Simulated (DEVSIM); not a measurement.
Structure: In0.49Ga0.51P p-n junction from an implanted or diffused profile, at 300 K.

Layer 1 from the left is In0.49Ga0.51P, thickness (μm) 75.0, Nd (cm⁻³) 3e15, τn (s) 4.1e-10, τp (s) 4.1e-10.

Added acceptor profile: 5.9e17 cm⁻³ × exp(−(x − 0.024 μm)²/(2·(0.042 μm)²)). Left contact: ohmic. Right contact: ohmic. Voltage is applied to the left contact. Recombination: SRH at mid-gap, radiative. Mobility is μmin + (μ − μmin)/(1 + (N/Nref)^α).

The device is made up for the run: typed textbook-type constants, with dimensions and the other settings drawn at random. Values at 300 K.

In0.49Ga0.51P: gap (eV) 1.89, affinity (eV) 4, permittivity 11.8, Nc (cm⁻³) 9e17, Nv (cm⁻³) 1.3e19, μn (cm²/Vs) 1500, μp (cm²/Vs) 80, μn,min 400, μp,min 15, Nref,n 2e16, Nref,p 1.5e17, αn 0.7, αp 0.8, B (cm³/s) 1e-10.

DEVSIM, 1D drift-diffusion, Boltzmann statistics, complete ionisation; no tunnelling, impact ionisation, image-force lowering or self-heating.

Task: What does the simulation give for the potential step across the device at zero bias, the dark forward voltage at 1 A/cm²?

Result: potential step across the device at zero bias 1.658 V; dark forward voltage at 1 A/cm² 1.417 V.
